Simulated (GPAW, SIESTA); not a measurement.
A GPAW input for a self-consistent single point of a sheet of Te2Pt (3 atoms in the cell) (DFT PBE, plane waves, GPAW PAW datasets PBE (gpaw-data 1.0.1)):

```python
from ase import Atoms
from ase.units import GPa
from gpaw import GPAW, PW, FermiDirac

atoms = Atoms(['Pt', 'Te', 'Te'],
              cell=[[3.933294, 0.000000, 0.000000],
                    [-1.966647, 3.406333, 0.000000],
                    [0.000000, 0.000000, 17.263273]],
              positions=[[0.000000, 0.000000, 8.631637],
                         [-0.000002, 2.270890, 10.263275],
                         [1.966649, 1.135443, 6.999998]],
              pbc=True)

calc = GPAW(mode=PW(550),
            xc='PBE',
            kpts={'size': (8, 8, 1), 'gamma': True},
            occupations=FermiDirac(0.1),
            nbands=-9,
            convergence={'density': 1e-05, 'energy': 1e-05},
            symmetry={'symmorphic': False, 'tolerance': 0.0005},
            maxiter=100)

atoms.calc = calc

energy = atoms.get_potential_energy()
print('Energy (eV):', round(energy, 6))
forces = atoms.get_forces()
print('Forces (eV/Ang):')
print(forces.round(5))
stress = atoms.get_stress()
print('Stress (GPa, Voigt):', (stress / GPa).round(4))
```

### Question
Translate this input to SIESTA.

### Answer
One input that does it (others would too):

```
# files in the folder: Pt.psml Te.psml (PseudoDojo PBE standard)
SystemName  Te2Pt
SystemLabel te2pt

NumberOfAtoms                3
NumberOfSpecies              2
%block ChemicalSpeciesLabel
  1 78 Pt
  2 52 Te
%endblock ChemicalSpeciesLabel
LatticeConstant              1.0 Ang
%block LatticeVectors
     3.933294000    0.000000000    0.000000000
    -1.966647000    3.406333000    0.000000000
     0.000000000    0.000000000   17.263273000
%endblock LatticeVectors
AtomicCoordinatesFormat      ScaledCartesian
%block AtomicCoordinatesAndAtomicSpecies
     0.000000000    0.000000000    8.631636500  1
    -0.000001967    2.270889802   10.263274748  2
     1.966648967    1.135443198    6.999998252  2
%endblock AtomicCoordinatesAndAtomicSpecies

XC.functional                GGA
XC.authors                   PBE
PAO.BasisSize                DZP
PAO.EnergyShift              0.01 Ry
MeshCutoff                   300 Ry
%block kgrid.MonkhorstPack
    8   0   0  0.0
    0   8   0  0.0
    0   0   1  0.0
%endblock kgrid.MonkhorstPack
OccupationFunction           FD
ElectronicTemperature        1160.45 K

MaxSCFIterations             150
SCF.Mixer.Method             Pulay
SCF.Mixer.Weight             0.1
SCF.Mixer.History            8
SCF.DM.Tolerance             1.0E-04
Diag.ParallelOverK           true
WriteForces                  true
```

Basis settings and potentials, where a program has them, do not carry over. This input uses DFT, GGA PBE, numerical atomic orbitals DZP, PseudoDojo PBE standard norm-conserving potentials (rewritten from UPF to PSML).

The starting cell was generated: these elements placed on a structure prototype, without a prior relaxation; it need not be a known phase or ordering of this composition. For this run, on top of that: lattice scaled in the plane by 0.98.
